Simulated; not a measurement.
**How far PBE and r2SCAN part for RuO2, tensor shear ε_xy = +0.63 %**

Consider RuO₂ in the rutile structure (space group P4_2/mnm, No. 136; a = 4.523 Å, c = 3.119 Å). Axes: x, y, z lie along a, b, c of the conventional cell.

(Cell as relaxed with PBE.)

Levels (PAW): PBE (420 eV, scalar-relativistic without spin-orbit coupling); r2SCAN (500 eV, no spin-orbit coupling).

Each level relaxes its own structure.

| base | PBE | r2SCAN |
|---|---|---|
| volume per atom | 10.64 Å³ | 10.39 Å³ |
| lattice parameter a | 4.523 Å | 4.480 Å |
| band gap | zero | zero |

It is then changed as follows: tensor shear ε_xy = +0.63 % (engineering shear γ = 0.0126); the atoms relax in the strained cell.

```tsv
quantity	PBE	r2SCAN
shortest interatomic distance	1.945 Å	1.924 Å
pressure (mean of the normal stresses, compression positive)	0.1 GPa	0.1 GPa
energy relative to the base (free energy F)	+1.1 meV/atom	+1.2 meV/atom
band gap	zero	zero
```

PBE's shortest interatomic distance lies 0.021 Å above r2SCAN's (1.1 %); the two agree on the pressure and band gap. Neither level is exact; r2SCAN is the comparison here, not a measurement.

Without a gap, meshes like the base's 10×10×15 leave anisotropic stresses uncertain by several tenths of a GPa, and small strain energies with them. No phonon test of stability was made. Starting moments died away, wholly or in part, for the base; another magnetic solution may exist. No Hubbard U is applied, and correlation can decide whether such a compound is a metal. The final runs are not spin-polarised.
